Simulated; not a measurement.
Here is the system:

Host crystal: wurtzite ZnO, with a band gap (PBE, scalar-relativistic without spin-orbit coupling).

End structure of Ag on the 1x1 (10-10) surface of wurtzite ZnO (cut with top plane O + Zn), one in a 2x1 cell, started at the site 'bridge Zn-Zn (span 3.3 Å)':

```yaml
crystal:
  lattice:
    - [6.55898, 0.00000, 0.00000]
    - [0.00000, 5.29379, 0.00000]
    - [0.00000, 0.00000, 28.50000]
  atoms:
    - { symbol: O, position: [0.25000, 0.37743, 0.33452] }
    - { symbol: O, position: [0.75000, 0.37743, 0.33452] }
    - { symbol: Zn, position: [0.25000, 0.03125, 0.34633] }
    - { symbol: Zn, position: [0.75000, 0.03125, 0.34633] }
    - { symbol: O, position: [0.00000, 0.87215, 0.36753] }
    - { symbol: O, position: [0.50000, 0.87215, 0.36753] }
    - { symbol: Zn, position: [0.00000, 0.49479, 0.36289] }
    - { symbol: Zn, position: [0.50000, 0.49479, 0.36289] }
    - { symbol: O, position: [0.00000, 0.37176, 0.43285] }
    - { symbol: O, position: [0.50000, 0.37176, 0.43285] }
    - { symbol: Zn, position: [0.00000, 0.99599, 0.43628] }
    - { symbol: Zn, position: [0.50000, 0.99599, 0.43628] }
    - { symbol: O, position: [0.25000, 0.87015, 0.46746] }
    - { symbol: O, position: [0.75000, 0.87015, 0.46746] }
    - { symbol: Zn, position: [0.25000, 0.49048, 0.46515] }
    - { symbol: Zn, position: [0.75000, 0.49048, 0.46515] }
    - { symbol: O, position: [0.25283, 0.37072, 0.53263] }
    - { symbol: O, position: [0.74717, 0.37072, 0.53263] }
    - { symbol: Zn, position: [0.25360, 0.99157, 0.53442] }
    - { symbol: Zn, position: [0.74640, 0.99157, 0.53442] }
    - { symbol: O, position: [0.00000, 0.87081, 0.56566] }
    - { symbol: O, position: [0.50000, 0.87267, 0.56912] }
    - { symbol: Zn, position: [0.00000, 0.49429, 0.56288] }
    - { symbol: Zn, position: [0.50000, 0.49523, 0.56553] }
    - { symbol: O, position: [0.00000, 0.36983, 0.63059] }
    - { symbol: O, position: [0.50000, 0.37178, 0.63460] }
    - { symbol: Zn, position: [0.00000, 0.99469, 0.63243] }
    - { symbol: Zn, position: [0.50000, 0.99239, 0.63844] }
    - { symbol: O, position: [0.24394, 0.87590, 0.66702] }
    - { symbol: O, position: [0.75606, 0.87590, 0.66702] }
    - { symbol: Zn, position: [0.24664, 0.51654, 0.65812] }
    - { symbol: Zn, position: [0.75336, 0.51654, 0.65812] }
    - { symbol: Ag, position: [0.00000, 0.74259, 0.72842] }
```

Model: 33-atom slab, 9.4 Å thick at the start under the adsorbate (thin: gaps and levels are the slab's own), 3x4x1 mesh, Fermi-Dirac 0.01 eV, dipole correction, 16 atoms held, the rest relaxed; start symmetry kept, larger cells not searched; spin-polarised, ending with about 0.2 μB a cell, a value that depends on the mesh; orders that need a larger cell were not tried, no spin-orbit, no U, no dispersion correction. The slab shows no gap over 0.04 eV on its mesh. At the end the surface atoms nearest to Ag are two O at 2.47 Å, then two Zn at 2.84 Å. In PBE this state lies 0.10 eV over the lowest of the starts that converged ('bridge Zn-Zn (span 3.3 Å) #2').

A negative adsorption energy means that the adsorbate is more stable on the surface than in its reference.

### Question
Predict the work function of the top face from PBE run with an electronic-structure code.

### Answer
3.87 eV

### Question
What adsorption energy against an atom of fcc Ag does PBE give?

### Answer
1.65 eV

### Question
Estimate the change of the step from the bottom to the top vacuum level, against the clean slab that PBE returns for this input.

### Answer
-0.80 eV
